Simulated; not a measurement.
Related cells compared by their work function (top / bottom face where they differ).

Cell A: a slab of Zr (hcp, P6₃/mmc) cut along (0001), 36 atoms, hexagonal cell of 9.69 Å (81.3 Å²), symmetry P-3m1 within 0.02 Å, 7.6 Å thick under 16 Å of vacuum, in-plane vectors held at the crystal's; planes from bottom to top: Zr9 × 4; all atoms within 0.5 Å of the crystal's sites, so no reconstruction; spin state with PBE: run without spin, k-point mesh 5×5×1.
```yaml
crystal:
  lattice:
    - [9.69183, 0.00000, 0.00000]
    - [4.84591, 8.39337, 0.00000]
    - [0.00000, 0.00000, 23.74852]
  atoms:
    - { symbol: Zr, position: [0.88889, 0.22222, 0.34062] }
    - { symbol: Zr, position: [0.22222, 0.22222, 0.34062] }
    - { symbol: Zr, position: [0.55556, 0.22222, 0.34062] }
    - { symbol: Zr, position: [0.88889, 0.55556, 0.34062] }
    - { symbol: Zr, position: [0.22222, 0.55556, 0.34062] }
    - { symbol: Zr, position: [0.55556, 0.55556, 0.34062] }
    - { symbol: Zr, position: [0.88889, 0.88889, 0.34062] }
    - { symbol: Zr, position: [0.22222, 0.88889, 0.34062] }
    - { symbol: Zr, position: [0.55556, 0.88889, 0.34062] }
    - { symbol: Zr, position: [0.00000, 0.00000, 0.44336] }
    - { symbol: Zr, position: [0.33333, 0.00000, 0.44336] }
    - { symbol: Zr, position: [0.66667, 0.00000, 0.44336] }
    - { symbol: Zr, position: [0.00000, 0.33333, 0.44336] }
    - { symbol: Zr, position: [0.33333, 0.33333, 0.44336] }
    - { symbol: Zr, position: [0.66667, 0.33333, 0.44336] }
    - { symbol: Zr, position: [0.00000, 0.66667, 0.44336] }
    - { symbol: Zr, position: [0.33333, 0.66667, 0.44336] }
    - { symbol: Zr, position: [0.66667, 0.66667, 0.44336] }
    - { symbol: Zr, position: [0.88889, 0.22222, 0.55664] }
    - { symbol: Zr, position: [0.22222, 0.22222, 0.55664] }
    - { symbol: Zr, position: [0.55556, 0.22222, 0.55664] }
    - { symbol: Zr, position: [0.88889, 0.55556, 0.55664] }
    - { symbol: Zr, position: [0.22222, 0.55556, 0.55664] }
    - { symbol: Zr, position: [0.55556, 0.55556, 0.55664] }
    - { symbol: Zr, position: [0.88889, 0.88889, 0.55664] }
    - { symbol: Zr, position: [0.22222, 0.88889, 0.55664] }
    - { symbol: Zr, position: [0.55556, 0.88889, 0.55664] }
    - { symbol: Zr, position: [0.00000, 0.00000, 0.65938] }
    - { symbol: Zr, position: [0.33333, 0.00000, 0.65938] }
    - { symbol: Zr, position: [0.66667, 0.00000, 0.65938] }
    - { symbol: Zr, position: [0.00000, 0.33333, 0.65938] }
    - { symbol: Zr, position: [0.33333, 0.33333, 0.65938] }
    - { symbol: Zr, position: [0.66667, 0.33333, 0.65938] }
    - { symbol: Zr, position: [0.00000, 0.66667, 0.65938] }
    - { symbol: Zr, position: [0.33333, 0.66667, 0.65938] }
    - { symbol: Zr, position: [0.66667, 0.66667, 0.65938] }
```

Cell B: a slab of Zr (hcp, P6₃/mmc) cut along (0001), 37 atoms, hexagonal cell of 9.69 Å (81.3 Å²), symmetry P3m1 within 0.02 Å, 9.8 Å thick under 16 Å of vacuum, in-plane vectors held at the crystal's; planes from bottom to top: Zr9 × 4 | Sn; added, foreign or displaced atoms, above the top plane: Sn bound to 3 Zr at 2.98 Å; spin state with PBE: run without spin, k-point mesh 5×5×1.
```
CELL_PARAMETERS angstrom
      9.69183     0.00000     0.00000
      4.84591     8.39337     0.00000
      0.00000     0.00000    26.10779
ATOMIC_POSITIONS crystal
  Zr 0.89078 0.22128 0.30908
  Zr 0.22128 0.22128 0.30908
  Zr 0.55682 0.21968 0.30956
  Zr 0.88885 0.55564 0.31099
  Zr 0.21968 0.55682 0.30956
  Zr 0.55682 0.55682 0.30956
  Zr 0.88885 0.88885 0.31099
  Zr 0.22128 0.89078 0.30908
  Zr 0.55564 0.88885 0.31099
  Zr 0.99966 0.99966 0.40353
  Zr 0.33401 0.99966 0.40353
  Zr 0.66705 0.99924 0.40492
  Zr 0.99966 0.33401 0.40353
  Zr 0.33323 0.33323 0.40177
  Zr 0.66688 0.33323 0.40177
  Zr 0.99924 0.66705 0.40492
  Zr 0.33323 0.66688 0.40177
  Zr 0.66705 0.66705 0.40492
  Zr 0.89299 0.22017 0.50383
  Zr 0.22017 0.22017 0.50383
  Zr 0.55693 0.21947 0.50482
  Zr 0.88943 0.55447 0.51019
  Zr 0.21947 0.55693 0.50482
  Zr 0.55693 0.55693 0.50482
  Zr 0.88943 0.88943 0.51019
  Zr 0.22017 0.89299 0.50383
  Zr 0.55447 0.88943 0.51019
  Zr 0.00267 0.00267 0.60126
  Zr 0.32799 0.00267 0.60126
  Zr 0.66382 0.00569 0.60403
  Zr 0.00267 0.32799 0.60126
  Zr 0.33095 0.33095 0.59687
  Zr 0.67144 0.33095 0.59687
  Zr 0.00569 0.66382 0.60403
  Zr 0.33095 0.67144 0.59687
  Zr 0.66382 0.66382 0.60403
  Sn 0.44444 0.44444 0.68448
```

Cell C: a slab of Zr (hcp, P6₃/mmc) cut along (0001), 37 atoms, hexagonal cell of 9.69 Å (81.3 Å²), symmetry Cm within 0.02 Å, 9.7 Å thick under 16 Å of vacuum, in-plane vectors held at the crystal's; planes from bottom to top: Zr9 × 3 | Zr8Sn | Zr; Sn takes the place of one Zr in the top full plane, and a Zr adatom sits above that plane, with 3 Zr at 2.78–3.36 Å and the Sn, which is nearer than the farthest of these Zr, as its neighbours; spin state with PBE: run without spin, k-point mesh 5×5×1.
```
CELL_PARAMETERS angstrom
      9.69183     0.00000     0.00000
      4.84591     8.39337     0.00000
      0.00000     0.00000    25.85681
ATOMIC_POSITIONS crystal
  Zr 0.89141 0.22096 0.31525
  Zr 0.22241 0.22204 0.31234
  Zr 0.56203 0.22153 0.31269
  Zr 0.89358 0.55181 0.31339
  Zr 0.22761 0.55286 0.31193
  Zr 0.56203 0.54977 0.31269
  Zr 0.89358 0.88795 0.31339
  Zr 0.22241 0.88888 0.31234
  Zr 0.55717 0.88808 0.31396
  Zr 0.00290 0.99809 0.40923
  Zr 0.33370 0.99982 0.40667
  Zr 0.67128 0.99794 0.40713
  Zr 0.00290 0.33234 0.40923
  Zr 0.33905 0.32785 0.40541
  Zr 0.66801 0.33266 0.41022
  Zr 0.00329 0.66502 0.40650
  Zr 0.33905 0.66644 0.40541
  Zr 0.67128 0.66411 0.40713
  Zr 0.88636 0.22349 0.51494
  Zr 0.22089 0.21761 0.50966
  Zr 0.56775 0.21695 0.51004
  Zr 0.89543 0.55464 0.51350
  Zr 0.22023 0.55655 0.50394
  Zr 0.56775 0.54863 0.51004
  Zr 0.89543 0.88326 0.51350
  Zr 0.22089 0.89483 0.50966
  Zr 0.55239 0.89047 0.51319
  Zr 0.99291 0.00542 0.60875
  Zr 0.33166 0.00084 0.60729
  Zr 0.66957 0.00553 0.60677
  Zr 0.99291 0.33501 0.60875
  Zr 0.33723 0.33597 0.59769
  Sn 0.65822 0.33756 0.62148
  Zr 0.02024 0.65655 0.60967
  Zr 0.33723 0.66013 0.59769
  Zr 0.66957 0.65823 0.60677
  Zr 0.34409 0.49462 0.68630
```

Computed with an electronic-structure code (plane waves, PAW), the program's default PAW set, cutoff 420 eV, 500 eV for r2SCAN. The structures are at rest with PBE, within the held lattices; other levels are single points on them. Neutral cells; Fermi-Dirac smearing of at most 0.10 eV in the solids, energies taken to zero width. The lattices are those relaxed with PBE, so at other levels the solids can be strained, which adds to the spread. Larger cells are relaxed from a start prepared with the learned potential CHGNet, on a coarser mesh till forces fall under 0.03 eV/Å, which some starts already meet. The structures are the rest points that the relaxations reached, not proven lowest. The runs are scalar-relativistic, without spin-orbit coupling. Values are for these cell sizes. A dispersion term ran beside these levels; it doesn't touch the electrons. Vacuum level less Fermi level; the slabs are metallic.

**Question.** Predict the work function (top / bottom face where they differ) (eV) of each cell with r2SCAN.

**Answer.** 
| cell | r2SCAN |
|---|---|
| A | 4.25 |
| B | 4.47 / 4.24 |
| C | 3.50 / 4.25 |

With r2SCAN the top face's value is lowest for C and highest for B.

**Question.** And at the other levels?

**Answer.** 
| cell | PBE |
|---|---|
| A | 4.17 |
| B | 4.35 / 4.15 |
| C | 3.51 / 4.17 |

With PBE the top face's value is lowest for C and highest for B.

The program is a first-principles code.
